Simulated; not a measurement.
Start of a relaxation of a free zigzag chain of Cs atoms:

```
CELL_PARAMETERS angstrom
     14.00000     0.00000     0.00000
      0.00000    11.00000     0.00000
      0.00000     0.00000     8.33000
ATOMIC_POSITIONS crystal
  Cs 0.40375 0.50000 0.00000
  Cs 0.59625 0.50000 0.50000
```

These are PBE (plane waves to 420 eV, PAW) values and carry that method's errors. Mesh 1×1×38. No spin polarisation, so a magnetic state wasn't tested. Isolated but for its images some 11 Å away. A hypothetical model. Fermi–Dirac width 0.02 eV. Atoms and the period are free.

What does it relax into, and how much energy is released?

The free energy falls by 0.152 eV a period.

```
CELL_PARAMETERS angstrom
     14.00000     0.00000     0.00000
      0.00000    11.00000     0.00000
      0.00000     0.00000     5.14893
ATOMIC_POSITIONS crystal
  Cs 0.33115 0.50000 0.00000
  Cs 0.66885 0.50000 0.50000
```
